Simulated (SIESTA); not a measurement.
A user runs SIESTA on SiC (P6_3mc, 16 atoms in the cell) and asks whether the run is sound. The aim is a self-consistent single point with DFT, GGA PBE, numerical atomic orbitals DZP, PseudoDojo PBE standard norm-conserving potentials (rewritten from UPF to PSML).

Cell that was meant: a = 3.0289 Å, b = 3.0289 Å, c = 19.8097 Å, α = 90.00°, β = 90.00°, γ = 120.00°.

Part of the input:

```
SCF.Mixer.Method             Pulay
SCF.Mixer.Weight             0.2
SCF.Mixer.History            6
SCF.DM.Tolerance             1.0E-01
SCF.H.Tolerance              1.0 eV
Diag.ParallelOverK           true
WriteForces                  true
Charge.Mulliken              end
```

Output (repeated stretches shortened):

```
reinit: Reading from file input.fdf

reinit: System Name: SiC
reinit: System Label: sic

   [... lines left out ...]
       -1.514434    2.623077    0.000000
        0.000000    0.000000   19.809658

outcell: Cell vector modules (Ang)   :    3.028868    3.028868   19.809658
outcell: Cell angles (23,13,12) (deg):     90.0000     90.0000    120.0000
outcell: Cell volume (Ang**3)        :    157.3868
new_DM -- step:     1
Initializing Density Matrix...

Attempting to read DM from file... Failed...
DM filled with atomic data:

InitMesh: MESH = 30 x 30 x 240 = 216000
InitMesh: Mesh cutoff (required, used) =   350.000   361.512 Ry

stepf: Fermi-Dirac step function
        iscf     Eharris(eV)        E_KS(eV)     FreeEng(eV)     dDmax    Ef(eV) dHmax(eV)
   scf:    1    -2149.324291    -2219.428791    -2219.428791  1.841591 -5.490276  5.728873
   scf:    2    -2235.969787    -2228.453830    -2228.453830  0.091391 -5.052192  3.112447
   scf:    3    -2233.813669    -2232.211358    -2232.211358  0.112751 -4.547729  0.133518
   scf:    4    -2232.217009    -2232.214335    -2232.214335  0.003958 -4.526227  0.083136
SCF Convergence by DM+H criterion
max |DM_out - DM_in|         :     0.0039579894
max |H_out - H_in|      (eV) :     0.0831358632
SCF cycle converged after 4 iterations

Using DM_out to compute the final energy and forces

siesta: E_KS(eV) =            -2232.2143

siesta: E_KS - E_eggbox =     -2232.2143

siesta: Atomic forces (eV/Ang):
     1    0.000029   -0.000015    0.024973
     2   -0.000029    0.000015    0.024973
     3    0.000073   -0.000044    0.003946
     4   -0.000073    0.000044    0.003946
     5   -0.000071    0.000042    0.019431
     6    0.000071   -0.000042    0.019431
     7   -0.000030    0.000016    0.030689
     8    0.000030   -0.000016    0.030689
     9    0.000022   -0.000011   -0.044622
    10   -0.000022    0.000011   -0.044622
   [... lines left out ...]
siesta: FreeEng =     -2232.214335
siesta: Cell volume =        157.386821 Ang**3
siesta:         180.16138829        181.27192668  kBar
   [... lines left out ...]
     6    -0.209403    4.209403  Si
     7    -0.221534    4.221534  Si
     8    -0.221534    4.221534  Si
     9     0.191272    3.808728  C
    10     0.191272    3.808728  C
    11     0.195991    3.804009  C
    12     0.195990    3.804010  C
    13     0.219489    3.780511  C
    14     0.219489    3.780511  C
    15     0.217327    3.782673  C
    16     0.217327    3.782673  C
 Total    -0.000000
```

**Question.** Is anything amiss in this input, and did it matter?

**Answer.** The run is not sound. The fault is a convergence threshold that is too loose. A loop that stops early leaves an energy error of second order in the density error, but errors of first order in forces and stress. To fix it, tighten the threshold. The run converged in 4 iterations without an error; against the sound input the free energy hardly moves (within 1 meV/atom), the pressure goes from 17.61 to 18.02 GPa, the largest force hardly changes (0.042 to 0.045 eV/Å) and the gap on the mesh goes from 1.728 to 1.750 eV.

The sound input it was made from differs as follows (other fixes are possible):
```diff
-SCF.DM.Tolerance             1.0E-01
-SCF.H.Tolerance              1.0 eV
+SCF.DM.Tolerance             1.0E-04
```

With that input, the run converged in 9 iterations: free energy E − TS -2232.2186 eV; top of the valence band (on the code's own zero) -6.05 eV; gap on the k-point mesh 1.73 eV; pressure 17.61 GPa; largest force (vector length) 0.042 eV/Å (DFT, GGA PBE, numerical atomic orbitals DZP, PseudoDojo PBE standard norm-conserving potentials (rewritten from UPF to PSML)).

On the sound input: the starting cell comes from a database of computed structures (which also holds hypothetical and non-ambient phases and stackings), without a prior relaxation at this level. Its lattice was rescaled by a random factor within 2.5 % of one. Values carry the incompleteness of an atom-centred basis. With a pressure of about 18 GPa the cell is away from its equilibrium volume at this level.
